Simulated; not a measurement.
How far to go with the k-point mesh: Ge (R-3m, 2 atoms in the cell)

```
CELL_PARAMETERS angstrom
      0.00000     2.84314     2.84314
      2.84314     0.00000     2.84314
      2.84314     2.84314     0.00000
ATOMIC_POSITIONS crystal
  Ge 0.00508 0.00508 0.00508
  Ge 0.25000 0.25000 0.25000
```

Level of theory: PBE (plane waves, PAW).

Base settings: basis.ecutwfc = 30.9 Ry; kpoints.mp_grid.grid = 8 8 8; hamiltonian.xc = pbe; hamiltonian.pseudopotentials = {kind: paw} (the program's default PAW files); scf.occupations.method = fermi_dirac; scf.occupations.width = 0.0007 Ry.

The second cell is the first with its lattice scaled by 0.98.

Only quantities that move along the ladder and can be compared are tabulated.

The count of work is k-points × plane waves × bands × iterations; it is no time. 

The starting cell has typed, rounded lattice constants, without a prior relaxation at this level. Its lattice was rescaled by up to half a per cent. One atom was moved a little off its site on purpose. The program's pressure includes its estimate of the finite-basis (Pulay) stress.

Steps (kpoints.mp_grid.grid): 2 2 2; 3 3 3; 4 4 4; 5 5 5; 6 6 6; 7 7 7; 8 8 8; 9 9 9; 10 10 10; 11 11 11; 12 12 12; 14 14 14; 16 16 16; 18 18 18; 20 20 20; 22 22 22; 24 24 24; 27 27 27; 30 30 30; 33 33 33.

What is the coarsest kpoints.mp_grid.grid that holds the forces within 0.02 eV/Å of the last step, with all finer ones?

8 8 8, at 0.017 of the last step's count of work; the step before is off by 0.022 eV/Å.

What is the coarsest kpoints.mp_grid.grid that holds the energy of the compressed cell less the first within 1 meV/atom of the last step, with all finer ones?

5 5 5, at 0.0050 of the last step's count of work; the step before is off by 4.7 meV/atom.

What is the coarsest kpoints.mp_grid.grid that holds the pressure within 0.05 GPa of the last step, with all finer ones?

8 8 8, at 0.017 of the last step's count of work; the step before is off by 0.08 GPa.

| kpoints.mp_grid.grid | free energy less the last step's (meV/atom) | energy of the compressed cell less the first (meV/atom) | pressure (GPa) | largest difference of a force vector from the last step's (eV/Å) | count of work / last |
|---|---|---|---|---|---|
| 2 2 2 | 1436.34 | 117.24 | 16.96 | 1.034 | 0.0017 |
| 3 3 3 | 377.34 | 58.11 | 5.65 | 0.117 | 0.0016 |
| 4 4 4 | 126.88 | 46.58 | 3.85 | 0.158 | 0.0034 |
| 5 5 5 | 50.27 | 42.60 | 2.94 | 0.026 | 0.0050 |
| 6 6 6 | 21.95 | 41.93 | 2.82 | 0.043 | 0.0084 |
| 7 7 7 | 10.64 | 41.60 | 2.70 | 0.022 | 0.011 |
| 8 8 8 | 5.43 | 41.67 | 2.67 | 0.016 | 0.017 |
| 9 9 9 | 2.98 | 41.69 | 2.65 | 0.010 | 0.022 |
| 10 10 10 | 1.68 | 41.77 | 2.64 | 0.007 | 0.030 |
| 11 11 11 | 1.00 | 41.80 | 2.64 | 0.004 | 0.038 |
| 12 12 12 | 0.61 | 41.84 | 2.63 | 0.003 | 0.049 |
| 14 14 14 | 0.25 | 41.87 | 2.63 | 0.001 | 0.075 |
| 16 16 16 | 0.11 | 41.89 | 2.63 | 0.000 | 0.11 |
| 18 18 18 | 0.05 | 41.90 | 2.63 | 0.000 | 0.15 |
| 20 20 20 | 0.02 | 41.91 | 2.63 | 0.000 | 0.24 |
| 22 22 22 | 0.01 | 41.91 | 2.63 | 0.001 | 0.31 |
| 24 24 24 | 0.00 | 41.91 | 2.63 | 0.001 | 0.40 |
| 27 27 27 | 0.00 | 41.91 | 2.63 | 0.001 | 0.56 |
| 30 30 30 | 0.00 | 41.91 | 2.63 | 0.000 | 0.76 |
| 33 33 33 | 0.00 | 41.91 | 2.63 | 0.000 | 1.0 |

The energy difference between the two cells stays within 1 meV/atom of the last step's from 5 5 5 on, the total only from 12 12 12 on: much of the error is common to both cells and cancels.

Keys are those of the program.
